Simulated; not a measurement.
Start of a relaxation of (C)3/(BN)17 zinc blende (110) superlattice on BN:

```
CELL_PARAMETERS angstrom
      2.56304     0.00000     0.00000
      0.00000     3.62470     0.00000
      0.00000     0.00000    25.52239
ATOMIC_POSITIONS crystal
  C  0.00000 0.00000 0.00000
  C  0.50000 0.25000 0.00000
  C  0.50000 0.50000 0.04880
  C  0.00000 0.75000 0.04880
  C  0.00000 0.00000 0.09760
  C  0.50000 0.25000 0.09760
  B  0.50000 0.50000 0.14711
  N  0.00000 0.75000 0.14711
  B  0.00000 0.00000 0.19732
  N  0.50000 0.25000 0.19732
  B  0.50000 0.50000 0.24753
  N  0.00000 0.75000 0.24753
  B  0.00000 0.00000 0.29774
  N  0.50000 0.25000 0.29774
  B  0.50000 0.50000 0.34795
  N  0.00000 0.75000 0.34795
  B  0.00000 0.00000 0.39817
  N  0.50000 0.25000 0.39817
  B  0.50000 0.50000 0.44838
  N  0.00000 0.75000 0.44838
  B  0.00000 0.00000 0.49859
  N  0.50000 0.25000 0.49859
  B  0.50000 0.50000 0.54880
  N  0.00000 0.75000 0.54880
  B  0.00000 0.00000 0.59901
  N  0.50000 0.25000 0.59901
  B  0.50000 0.50000 0.64922
  N  0.00000 0.75000 0.64922
  B  0.00000 0.00000 0.69944
  N  0.50000 0.25000 0.69944
  B  0.50000 0.50000 0.74965
  N  0.00000 0.75000 0.74965
  B  0.00000 0.00000 0.79986
  N  0.50000 0.25000 0.79986
  B  0.50000 0.50000 0.85007
  N  0.00000 0.75000 0.85007
  B  0.00000 0.00000 0.90028
  N  0.50000 0.25000 0.90028
  B  0.50000 0.50000 0.95049
  N  0.00000 0.75000 0.95049
```

Computed with PBE (plane waves to 420 eV, PAW). No spin–orbit coupling. Its k-point mesh 9×7×1, Fermi–Dirac width 0.01 eV.

Held fixed: cell quantities a, b, angles; free forces relaxed under 0.02 eV/Å.

Task: What does it relax into, and how much energy is released?

Result: The energy falls by 0.177 eV, and the end has space group Pmm2, which the start had and the run cannot lower.

```
CELL_PARAMETERS angstrom
      2.56304     0.00000     0.00000
      0.00000     3.62470     0.00000
      0.00000     0.00000    25.59877
ATOMIC_POSITIONS crystal
  C  0.00000 0.98359 0.99994
  C  0.50000 0.22875 0.99969
  C  0.50000 0.47578 0.04880
  C  0.00000 0.72420 0.04880
  C  0.00000 0.98359 0.09766
  C  0.50000 0.22875 0.09791
  B  0.50000 0.49565 0.14819
  N  0.00000 0.75240 0.14783
  B  0.00000 0.00535 0.19825
  N  0.50000 0.25457 0.19884
  B  0.50000 0.50396 0.24854
  N  0.00000 0.75387 0.24825
  B  0.00000 0.00439 0.29845
  N  0.50000 0.25431 0.29859
  B  0.50000 0.50418 0.34859
  N  0.00000 0.75421 0.34853
  B  0.00000 0.00428 0.39861
  N  0.50000 0.25427 0.39864
  B  0.50000 0.50424 0.44869
  N  0.00000 0.75425 0.44868
  B  0.00000 0.00426 0.49874
  N  0.50000 0.25426 0.49874
  B  0.50000 0.50425 0.54880
  N  0.00000 0.75425 0.54880
  B  0.00000 0.00426 0.59886
  N  0.50000 0.25426 0.59886
  B  0.50000 0.50424 0.64891
  N  0.00000 0.75425 0.64893
  B  0.00000 0.00428 0.69899
  N  0.50000 0.25427 0.69896
  B  0.50000 0.50418 0.74901
  N  0.00000 0.75421 0.74908
  B  0.00000 0.00439 0.79915
  N  0.50000 0.25431 0.79901
  B  0.50000 0.50396 0.84906
  N  0.00000 0.75387 0.84935
  B  0.00000 0.00535 0.89935
  N  0.50000 0.25457 0.89876
  B  0.50000 0.49565 0.94941
  N  0.00000 0.75240 0.94977
```
